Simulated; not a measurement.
Starting geometry of a relaxation of a model of amorphous In₂₄O₃₈Hf, as a machine-learned potential (CHGNet) left it. It is a model cell: composition and starting density were chosen by hand, and all elements were melted together.

```
CELL_PARAMETERS angstrom
      9.61548     0.00000     0.00000
      0.00000     9.61548     0.00000
      0.00000     0.00000     9.61548
ATOMIC_POSITIONS crystal
  In 0.67604 0.89521 0.53857
  In 0.35263 0.03350 0.54708
  In 0.61308 0.26855 0.43506
  In 0.56206 0.48077 0.76471
  In 0.89086 0.47908 0.90168
  In 0.28602 0.39178 0.52805
  In 0.06357 0.77059 0.02294
  In 0.95756 0.38141 0.24584
  In 0.89026 0.55933 0.53735
  In 0.00280 0.12783 0.95561
  In 0.37379 0.61053 0.05057
  In 0.23245 0.67610 0.68593
  In 0.31076 0.96342 0.87651
  In 0.20575 0.14148 0.25587
  In 0.59095 0.31381 0.10525
  In 0.98038 0.94208 0.65311
  In 0.00006 0.24424 0.55326
  In 0.49060 0.92300 0.21476
  In 0.27280 0.30740 0.89261
  In 0.49808 0.62611 0.42030
  In 0.68727 0.82036 0.94531
  In 0.70034 0.11798 0.79775
  In 0.13285 0.75249 0.34393
  In 0.73717 0.62390 0.21979
  O  0.83440 0.33635 0.44125
  O  0.91286 0.15271 0.73660
  O  0.22403 0.12122 0.03080
  O  0.71017 0.68042 0.46525
  O  0.04265 0.74392 0.56815
  O  0.32825 0.47724 0.75153
  O  0.11983 0.06170 0.52620
  O  0.84591 0.98958 0.43878
  O  0.86686 0.68332 0.98316
  O  0.49569 0.69273 0.21040
  O  0.49920 0.94220 0.99284
  O  0.31620 0.14994 0.74967
  O  0.34860 0.86275 0.68165
  O  0.94023 0.59211 0.31795
  O  0.79904 0.04225 0.99495
  O  0.60061 0.10829 0.59779
  O  0.27733 0.94163 0.29822
  O  0.38620 0.38977 0.06038
  O  0.60722 0.29340 0.88465
  O  0.24988 0.72849 0.90403
  O  0.07111 0.93315 0.86172
  O  0.07522 0.44084 0.61677
  O  0.13700 0.32387 0.35871
  O  0.51573 0.43952 0.55317
  O  0.17989 0.64093 0.16064
  O  0.05534 0.34629 0.93988
  O  0.76268 0.89111 0.74092
  O  0.71378 0.84235 0.17939
  O  0.63633 0.13016 0.24322
  O  0.78299 0.49633 0.72053
  O  0.79741 0.42413 0.09689
  O  0.28281 0.61564 0.46901
  O  0.38043 0.21411 0.41904
  O  0.56257 0.63408 0.92027
  O  0.00283 0.88087 0.20522
  O  0.49325 0.87325 0.43423
  O  0.59641 0.44478 0.28627
  O  0.97686 0.16659 0.18756
  Hf 0.83656 0.00823 0.22975
```

These are PBE, scalar-relativistic without spin-orbit coupling (plane waves to 420 eV, PAW) values and carry that method's errors. Sampling: the zone centre alone; Fermi-Dirac width 0.02 eV; no spin polarisation. The cell is held.

Cut-offs for bonds: In-In 3.12 Å, In-O 2.74 Å, In-Hf 3.23 Å, O-O 1.58 Å, O-Hf 2.65 Å, Hf-Hf 3.34 Å. Two cations that share two anions don't count as bonded, nor two that share one unless they lie closer than In-In 3.04 Å, In-Hf 3.15 Å, Hf-Hf 3.25 Å.

Q: What does the relaxation do?

A: The energy falls by 4 meV/atom in 8 steps, and the largest force component goes from 0.35 to 0.018 eV/Å. Self-consistency was reached. Stress components of up to 1.4 GPa stay. Mean coordination at one set of cut-offs (metal atoms count anions alone where O, N, F or Cl are present): In 5.54 to 5.54, O 3.66 to 3.66, Hf 6.00 to 6.00.

Q: Which 6 atoms move most, and how (Å, apart from the cell's own change and a common shift)?

A: 
```json
[
 {"atom": "O43", "dx": "0.39", "dy": "0.14", "dz": "0.03"},
 {"atom": "O41", "dx": "-0.05", "dy": "-0.16", "dz": "-0.30"},
 {"atom": "In14", "dx": "-0.11", "dy": "-0.16", "dz": "0.09"},
 {"atom": "O33", "dx": "0.07", "dy": "-0.01", "dz": "-0.19"},
 {"atom": "In5", "dx": "-0.18", "dy": "-0.08", "dz": "-0.01"},
 {"atom": "O42", "dx": "0.13", "dy": "0.02", "dz": "-0.13"}
]
```
